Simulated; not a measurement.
**Several settings converged on a (100) slab of Li3N (cut from a parent of space group no. 191; 12 atoms in the cell)**

```yaml
crystal:
  lattice:
    - [3.63175, 0.00000, 0.00000]
    - [0.00000, 3.85065, 0.00000]
    - [0.00000, 0.00000, 22.38711]
  atoms:
    - { symbol: Li, position: [0.00000, 0.00000, 0.31268] }
    - { symbol: Li, position: [0.00000, 0.00000, 0.40634] }
    - { symbol: Li, position: [0.50000, 0.50000, 0.35951] }
    - { symbol: N, position: [0.50000, 0.00000, 0.35951] }
    - { symbol: Li, position: [0.50000, 0.00000, 0.45317] }
    - { symbol: Li, position: [0.50000, 0.00000, 0.54683] }
    - { symbol: Li, position: [0.00000, 0.50000, 0.50000] }
    - { symbol: N, position: [0.00000, 0.00000, 0.50000] }
    - { symbol: Li, position: [0.00000, 0.00000, 0.59366] }
    - { symbol: Li, position: [0.00000, 0.00000, 0.68732] }
    - { symbol: Li, position: [0.50000, 0.50000, 0.64049] }
    - { symbol: N, position: [0.50000, 0.00000, 0.64049] }
```

Base method: PBE (plane waves, PAW).

Base settings: basis.ecutwfc = 420 eV; kpoints.mp_grid.grid = 6 6 1; hamiltonian.xc = pbe; hamiltonian.pseudopotentials = {kind: paw} (the program's default PAW files); scf.occupations.method = fermi_dirac; scf.occupations.width = 0.01 eV.

The count of work is k-points × plane waves × bands × iterations; it is no time. 

**The vacuum**

The mesh stays at the base's, so the ladder's end is converged at best in this setting alone.

Only quantities that move along the ladder and can be compared are tabulated.

```tsv
vacuum between outermost atoms (Å)	free energy less the last step's (meV/atom)	largest difference of a force vector from the last step's (eV/Å)	gap on the mesh (eV)	count of work / last
3.0	4.06	0.110	0.462	0.23
4.0	0.52	0.027	0.514	0.29
5.0	0.46	0.015	0.638	0.31
6.0	0.31	0.008	0.729	0.33
7.0	0.18	0.005	0.796	0.36
8.0	0.09	0.003	0.847	0.43
10.0	0.02	0.001	0.907	0.43
12.0	0.00	0.000	0.928	0.47
14.0	0.00	0.000	0.934	0.52
17.0	0.00	0.000	0.935	0.59
20.0	0.00	0.000	0.936	0.74
25.0	0.00	0.000	0.936	0.87
30.0	0.00	0.000	0.936	1.0
```

Smallest vacuum between outermost atoms (Å) that holds the gap on the mesh within 0.01 eV of the last step, with all finer ones: 12.0; the step before is off by 0.028 eV.

Smallest vacuum between outermost atoms (Å) that holds the free energy within 1 meV/atom of the last step, with all finer ones: 4.0, at 0.29 of the last step's count of work; the step before is off by 4.1 meV/atom.

Smallest vacuum between outermost atoms (Å) that holds the forces within 0.02 eV/Å of the last step, with all finer ones: 5.0, at 0.31 of the last step's count of work; the step before is off by 0.027 eV/Å.

**The plane-wave cutoff**

The mesh stays at the base's, so the ladder's end is converged at best in this setting alone.

Only quantities that move along the ladder and can be compared are tabulated.

```tsv
basis.ecutwfc	free energy less the last step's (meV/atom)	largest difference of a force vector from the last step's (eV/Å)	gap on the mesh (eV)	count of work / last
210 eV	756.41	0.065	0.900	0.14
250 eV	280.54	0.030	0.895	0.16
295 eV	82.13	0.019	0.914	0.21
355 eV	13.13	0.002	0.935	0.27
420 eV	1.37	0.000	0.934	0.35
505 eV	0.21	0.000	0.934	0.46
630 eV	0.08	0.000	0.934	0.65
840 eV	0.00	0.000	0.934	1.0
```

Coarsest basis.ecutwfc that holds the forces within 0.005 eV/Å of the last step, with all finer ones: 355 eV, at 0.27 of the last step's count of work; the step before is off by 0.019 eV/Å.

Coarsest basis.ecutwfc that holds the free energy within 2 meV/atom of the last step, with all finer ones: 420 eV, at 0.35 of the last step's count of work; the step before is off by 13 meV/atom.

Coarsest basis.ecutwfc that holds the gap on the mesh within 0.01 eV of the last step, with all finer ones: 355 eV, at 0.27 of the last step's count of work; the step before is off by 0.020 eV.

On the base run: the starting cell has typed, rounded lattice constants, without a prior relaxation at this level. The slab is cut from that crystal, and its faces are unrelaxed. Its lattice was rescaled by up to half a per cent. Spin polarisation is off, though cut faces can carry moments; a gap of a slab can lie between surface states.

Left out of this page: 1 run of the series outside the window shown, repeating another row's setting, or not comparable.

Keys are those of the program.
